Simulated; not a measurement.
Consider a (0,16) black phosphorus nanotube.

Levels: PBE (plane waves to 420 eV, PAW); r2SCAN (plane waves to 500 eV, PAW). Unmarked values and the geometry are of the first. Mesh 1×1×8. No spin polarisation. Periodic along z alone, in a cell 30 Å wide across the axis. A hypothetical model, rolled from the flat sheet. Symmetry and one short period hold its shape; lower forms weren't sought. Buckling under compression is shut out by symmetry and the short period.

**Question.** What do the calculations give?

**Answer.** 
| Property | Result |
|---|---|
| period along the axis (64 atoms) | 4.351 Å |
| mean diameter | 18.16 Å |
| radii of the innermost and outermost atoms | 8.03 and 10.12 Å |
| energy over the flat sheet | +159 meV/atom |
| PBE gap | 0.28 eV, nearly direct, from k = 0.323 × 2π/c to k = 0.333 × 2π/c |
| electron mass along the axis (PBE) | 0.11 mₑ |
| hole mass along the axis (PBE) | 0.090 mₑ |
| valence and conduction edges under the vacuum level (PBE) | 5.20 and 4.92 eV |
| r2SCAN gap at this geometry | 0.41 eV |
| axial stiffness dF/dε | 30 nN |
